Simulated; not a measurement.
A 97-atom cell of C interstitial in TaN (P-6m2), charge 0, off equilibrium (a step of a relaxation). The numbers are results of PBE, PAW (plane waves to 420 eV), not measurements. 4×4×3 shifted k-points, no spin polarisation. The relaxation began from host sites. No random moves were made, so the site's symmetry is held. Other starts of this defect can end lower.

```
97
Lattice="8.850 0.000 0.000 0.000 10.219 0.000 0.000 0.000 11.591" Properties=species:S:1:pos:R:3 pbc="T T T"
Ta     0.000    -0.059     1.464
Ta     1.516     2.586     1.461
N      0.000     3.630     0.000
N      1.646     0.746     0.000
Ta     0.000     0.004     4.350
Ta     1.473     2.556     4.349
N      0.000     3.416     2.891
N      1.477     0.850     2.893
Ta     0.000     0.004     7.241
Ta     1.473     2.556     7.242
N      0.000     3.406     5.795
N      1.472     0.855     5.795
Ta     0.000    -0.059    10.127
Ta     1.516     2.586    10.130
N      0.000     3.416     8.700
N      1.477     0.850     8.698
Ta     0.000     5.181     1.471
Ta     1.483     7.671     1.454
N      0.000     8.518     0.000
N      1.478     5.984     0.000
Ta     0.000     5.111     4.353
Ta     1.476     7.666     4.352
N      0.000     8.498     2.909
N      1.482     5.972     2.907
Ta     0.000     5.111     7.238
Ta     1.476     7.666     7.239
N      0.000     8.524     5.795
N      1.475     5.964     5.795
Ta     0.000     5.181    10.120
Ta     1.483     7.671    10.137
N      0.000     8.498     8.682
N      1.482     5.972     8.684
Ta     2.992    -0.036     1.473
Ta     4.425     2.550     1.452
N      2.949     3.406     0.000
N      4.425     0.830     0.000
Ta     2.948     0.000     4.354
Ta     4.425     2.553     4.349
N      2.963     3.413     2.903
N      4.425     0.849     2.914
Ta     2.948     0.000     7.237
Ta     4.425     2.553     7.242
N      2.948     3.402     5.795
N      4.425     0.851     5.795
Ta     2.992    -0.036    10.118
Ta     4.425     2.550    10.139
N      2.963     3.413     8.688
N      4.425     0.849     8.677
Ta     2.952     5.115     1.452
Ta     4.425     7.646     1.454
N      2.965     8.507     0.000
N      4.425     5.955     0.000
Ta     2.948     5.108     4.349
Ta     4.425     7.658     4.352
N      2.957     8.505     2.911
N      4.425     5.957     2.903
Ta     2.948     5.108     7.242
Ta     4.425     7.658     7.239
N      2.951     8.516     5.795
N      4.425     5.954     5.795
Ta     2.952     5.115    10.139
Ta     4.425     7.646    10.137
N      2.957     8.505     8.680
N      4.425     5.957     8.688
Ta     5.858    -0.036     1.473
Ta     7.334     2.586     1.461
N      5.901     3.406     0.000
N      7.204     0.746     0.000
Ta     5.902     0.000     4.354
Ta     7.377     2.556     4.349
N      5.887     3.413     2.903
N      7.373     0.850     2.893
Ta     5.902     0.000     7.237
Ta     7.377     2.556     7.242
N      5.902     3.402     5.795
N      7.378     0.855     5.795
Ta     5.858    -0.036    10.118
Ta     7.334     2.586    10.130
N      5.887     3.413     8.688
N      7.373     0.850     8.698
Ta     5.898     5.115     1.452
Ta     7.367     7.671     1.454
N      5.885     8.507     0.000
N      7.372     5.984     0.000
Ta     5.902     5.108     4.349
Ta     7.374     7.666     4.352
N      5.893     8.505     2.911
N      7.368     5.972     2.907
Ta     5.902     5.108     7.242
Ta     7.374     7.666     7.239
N      5.899     8.516     5.795
N      7.375     5.964     5.795
Ta     5.898     5.115    10.139
Ta     7.367     7.671    10.137
N      5.893     8.505     8.680
N      7.368     5.972     8.684
C      0.000     1.694     0.000
```

**Question.** Which atoms (counted from 1) feel the largest forces, and how much energy is released by the end of this relaxation?

**Answer.** 
```csv
atom,Fx,Fy,Fz,size (eV/Å)
N3,0.00,1.64,0.00,1.64
N4,1.06,-0.65,0.00,1.24
N68,-1.06,-0.65,0.00,1.24
Ta1,0.00,0.82,-0.71,1.09
Ta13,0.00,0.82,0.71,1.09
```
Relaxation lowers the energy by 0.63 eV.
